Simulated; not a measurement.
Here is the system:

End structure of SiCl3 on the (111) surface of silicon (2x1 π-bonded chains, buckling started the other way; a constructed slab, bottom: 2 H on 2 bottom sites), one in a cell of 52 Å², started at the site 'hollow Si over Si at depth 4.2 Å':

```
CELL_PARAMETERS angstrom
      7.73575     0.00000     0.00000
      0.00000     6.69935     0.00000
      0.00000     0.00000    31.00000
ATOMIC_POSITIONS crystal
  Si 0.00000 0.00000 0.35909
  Si 0.50000 0.00000 0.35909
  Si 0.25000 0.50000 0.35909
  Si 0.75000 0.50000 0.35909
  Si 0.00000 0.33333 0.38456
  Si 0.50000 0.33333 0.38456
  Si 0.25000 0.83333 0.38456
  Si 0.75000 0.83333 0.38456
  Si 0.00000 0.33718 0.46036
  Si 0.50000 0.33718 0.46036
  Si 0.25000 0.82915 0.46124
  Si 0.75000 0.82915 0.46124
  Si 0.25000 0.16598 0.48307
  Si 0.75000 0.16598 0.48307
  Si 0.00000 0.66697 0.48922
  Si 0.50000 0.66697 0.48922
  Si 0.25013 0.16521 0.55790
  Si 0.74994 0.16512 0.55790
  Si 0.00001 0.66873 0.56756
  Si 0.50007 0.66727 0.56741
  Si 0.00006 0.01552 0.58757
  Si 0.50001 0.01350 0.58719
  Si 0.24991 0.48713 0.58898
  Si 0.75019 0.48704 0.58898
  Si 0.00012 0.14687 0.65978
  Si 0.50010 0.14697 0.65935
  Si 0.25053 0.35520 0.66086
  Si 0.74970 0.35519 0.66085
  Si 0.00017 0.85216 0.70286
  Si 0.50018 0.85733 0.70371
  Si 0.24594 0.67896 0.68930
  Si 0.75440 0.67882 0.68935
  H  0.00000 0.00048 0.31059
  H  0.50000 0.00048 0.31059
  H  0.25000 0.49986 0.31055
  H  0.75000 0.49986 0.31055
  Si 0.50158 0.95144 0.77691
  Cl 0.71539 0.12587 0.79028
  Cl 0.28652 0.12181 0.79132
  Cl 0.50486 0.70862 0.81739
```

Set-up: 40 atoms, 12.2 Å thick at the start with caps and adatoms under the adsorbate (thin: gaps and levels are the slab's own); mesh 3x3x1; 0.01 eV smearing; dipole correction on; 20 atoms held, the rest relaxed; no symmetry held; spin-polarised, ending with about 1.0 μB a cell; orders that need a larger cell were not tried, no spin-orbit, no U, no dispersion correction. At the end it is bonded to Si. In PBE this state lies 0.07 eV over the lowest of the starts that converged ('over Si at depth 1.3 Å #2').

A negative adsorption energy means that the adsorbate is more stable on the surface than in its reference.

Task: What is the computed change of the step from the bottom to the top vacuum level, against the clean slab (PBE)?

Result: 0.41 eV

Task: Predict the adsorption energy against SiCl4(g) − ½ Cl2(g) from PBE.

Result: 1.20 eV
